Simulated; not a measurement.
Point defect Ru on the Zr site in metastable tetragonal ZrO2

Level of theory: PBE, PAW (plane waves to 420 eV). A 2×2×2 supercell of 96 sites was used; the energies come from a 2×2×2 shifted sampling of its zone. Site at the start: the Zr site. Charged cells carry a point-charge image correction with potential alignment at far atoms. Dielectric constants: PBE linear response of the host. Finite-size and sampling errors can reach tenths of an eV here.  Spin–orbit coupling is left out. Each state is the lowest found from its start.

Charges from +1 to −1 were run; one beyond them could lie lower near a band edge.

```tsv
charge	moment (μB)	largest move off a lattice site (Å)	image correction with alignment (eV)	above the lowest spin state (eV)
+1	3.0	0.60	-0.06	0.00
+1	3.0	0.60	-0.06	0.00
0†	0.0	0.34	0.00	0.00
0	not spin-polarised	0.33	0.00	0.02
−1	1.0	0.41	0.04	0.00
−1	1.0	0.41	0.04	0.00
```

† Not settled in this cell, so no level is given: charge 0: forces over 0.15 eV/Å on the final mesh. Both neutral runs ended without a net moment, at slightly different geometries, so the 0.02 eV between them isn't to be read as a spin splitting.

Starting moments that weren't kept: charge +1 began with 1 μB and ended with 3.0; charge 0 began with 4 μB and ended with 0.0; charge −1 began with 5 μB and ended with 1.0.

Flagged in the runs: a host whose relaxation on this sampling wasn't shown to rest, a strain field that reaches the edge of the cell.

All states together cost roughly 19 core-hours.
